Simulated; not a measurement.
Amorphous La6B18O36, 60 atoms at 3.44 g/cm³, one PBE-relaxed geometry, zone centre. Methods: PBE, scalar-relativistic without spin-orbit coupling; r2SCAN, scalar-relativistic without spin-orbit coupling; HSE06, scalar-relativistic without spin-orbit coupling. Plane waves to 420 eV (r2SCAN 500 eV); exact exchange is cut at the cell's faces. At PBE the levels at both edges of the gap are localised. This needn't mean defects: the lowest empty levels lie close together, as expected of the empty La 4f shell. All rungs ran without spin polarisation.

The cell was made by melting and quenching with the CHGNet potential and then relaxed with DFT. O atoms were pushed apart under 1.9 Å during the dynamics, to hinder bonds among them. The hot cell started wider than the set density and was brought back towards it in steps. It is the lowest in DFT energy of 2 quenches. It is a model cell: composition and starting density were chosen by hand, and all elements were melted together. No dispersion term was used. Its density started from a set value of 3.33 and ended at 3.44 g/cm³. Cooling (nominally 300 K/ps over its main leg) ran many orders faster than in experiment, which tends to leave more defects and strain. A cell of this size samples the disorder only roughly. Volume and shape were free in the relaxation.

The relaxation ran on the zone centre alone. At PBE the gap between localised states is 4.12 eV on a 2×2×2 Γ-centred mesh, and the spacing at the zone centre alone 4.15 eV.

Task: What zone-centre spacing does r2SCAN give, roughly?

Result: 4.78 eV (+0.64 eV against PBE).

Task: What zone-centre spacing does HSE06 give, roughly?

Result: 6.25 eV (+2.10 eV against PBE).

The highest filled and the lowest empty state spread over these numbers of atoms (participation numbers): PBE: 5.1 and 4.6; r2SCAN: 4.8 and 4.6; HSE06: 4.7 and 19.1.
